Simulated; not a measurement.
Start of a relaxation of cubic SrTiO3 (1 1 0) on zinc-blende GaP (1 1 0) (film strained to the substrate, started from cuts of the bulks and a machine-learned relaxation; slabs Ga8P8 and Sr3Ti3O11, which can lie off the formulas), prepared with a machine-learned potential:

```
CELL_PARAMETERS angstrom
      3.89423     0.00000     0.00051
      3.89423     5.50727    -0.04934
     -1.29456    -1.61094    25.57175
ATOMIC_POSITIONS crystal
  Ga 0.80351 0.96734 0.11850
  Ga 0.87473 0.33523 0.05666
  Ga 0.77610 0.05970 0.26417
  Ga 0.77976 0.52682 0.18871
  Ga 0.76533 0.11184 0.41491
  Ga 0.76918 0.58992 0.33996
  Ga 0.74073 0.15022 0.56360
  Ga 0.75773 0.63683 0.49284
  P  0.42601 0.26610 0.00589
  P  0.54256 0.72285 0.10937
  P  0.52938 0.27570 0.18706
  P  0.52581 0.80940 0.26310
  P  0.51880 0.33993 0.33943
  P  0.51297 0.86455 0.41577
  P  0.50555 0.38709 0.49066
  P  0.50025 0.90663 0.56923
  Sr 0.00500 0.10112 0.68821
  Ti 0.00290 0.59389 0.68341
  O  0.28955 0.31796 0.64354
  O  0.67928 0.82143 0.62773
  O  0.43894 0.63966 0.69409
  Sr 0.44393 0.67298 0.79653
  Ti 0.44819 0.17190 0.79678
  O  0.67965 0.92368 0.74496
  O  0.16843 0.42408 0.75002
  O  0.93752 0.18125 0.80349
  Sr 0.93540 0.21659 0.90606
  Ti 0.92821 0.71886 0.90854
  O  0.18706 0.45169 0.85981
  O  0.68697 0.94938 0.85727
  O  0.43111 0.72652 0.91197
  O  0.65623 0.02510 0.96841
  O  0.19688 0.47998 0.96892
```

Calculation: PBE (plane waves to 420 eV, PAW). Scalar-relativistic, without spin–orbit coupling; the runs are not spin-polarised. Its k-point mesh 7×4×1, Fermi–Dirac width 0.05 eV.

Held fixed: cell quantities a, b, gamma; free forces relaxed under 0.04 eV/Å.

What does it relax into, and how much energy is released?

The energy falls by 1.435 eV, and the end has space group P1.

```
CELL_PARAMETERS angstrom
      3.89330     0.00159     0.08510
      3.89448     5.50683    -0.07267
     -0.73948    -2.11127    25.61975
ATOMIC_POSITIONS crystal
  Ga 0.94712 0.94729 0.11273
  Ga 0.83164 0.29570 0.05867
  Ga 0.84590 0.01137 0.26882
  Ga 0.88109 0.47374 0.19175
  Ga 0.77059 0.09073 0.42063
  Ga 0.80844 0.55140 0.34488
  Ga 0.65724 0.17968 0.57066
  Ga 0.73600 0.63042 0.49711
  P  0.31780 0.30656 0.00099
  P  0.69348 0.66837 0.11293
  P  0.63298 0.21942 0.19342
  P  0.59564 0.76174 0.26935
  P  0.55758 0.30233 0.34567
  P  0.51822 0.84351 0.42201
  P  0.48380 0.38623 0.49646
  P  0.44967 0.92029 0.57337
  Sr 0.00114 0.13045 0.69184
  Ti 0.01802 0.61409 0.68463
  O  0.34668 0.33756 0.63687
  O  0.67469 0.83142 0.62798
  O  0.45742 0.64759 0.69388
  Sr 0.43032 0.68715 0.79672
  Ti 0.43827 0.18307 0.79564
  O  0.68670 0.93451 0.74003
  O  0.17523 0.42816 0.74409
  O  0.91617 0.20141 0.79796
  Sr 0.87978 0.24397 0.90077
  Ti 0.87193 0.74600 0.90733
  O  0.14865 0.47464 0.85492
  O  0.64836 0.96945 0.85045
  O  0.36605 0.75740 0.90539
  O  0.57128 0.06928 0.95835
  O  0.08575 0.52130 0.96330
```
